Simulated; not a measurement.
Defect migration in zinc-blende InP: Si-vacancy pair (Si on one host In site, one In site vacant), charge state -2. The step: one In atom jumps into the vacancy from a nearby In site (Si-vacancy distance between ideal sites 4.21 Å throughout); the atom moves 3.93 Å along (0.47, 0.47, 0.00) of the unit cell; the moving atom starts with neighbours 2 P at 2.60, P at 2.62, P at 2.64 Å and ends with P at 2.60, P at 2.61, P at 2.62, P at 2.64 Å. DFT values are from the program (plane-wave PAW, 420 eV unless said) in a cell of 64 host sites, spin-restricted, static, with no finite-size correction. The charge state is imposed; whether it is stable for some Fermi level was not computed. Forms of the defect that were not tried may lie lower. For the PBE band: the saddle point's order was not checked.

| Level | Forward barrier (eV) | Cost of the band or of the saddle's single point |
|---|---|---|
| CHGNet universal potential (has no charge state), its own band | 0.61 | - |
| PBE, one k-point at (0.250, 0.250, 0.250), band relaxed | 1.41 | about 80 core-minutes (a rough figure) |
| PBE, a 2×2×2 k-point mesh shifted by half a step, same geometries | 1.51 | about 4 core-minutes (a rough figure) |
| r2SCAN at 500 eV, one k-point at (0.250, 0.250, 0.250), same geometries | 1.58 | very roughly 2.3 core-minutes |

The program is a quantum-chemistry and plane-wave code.
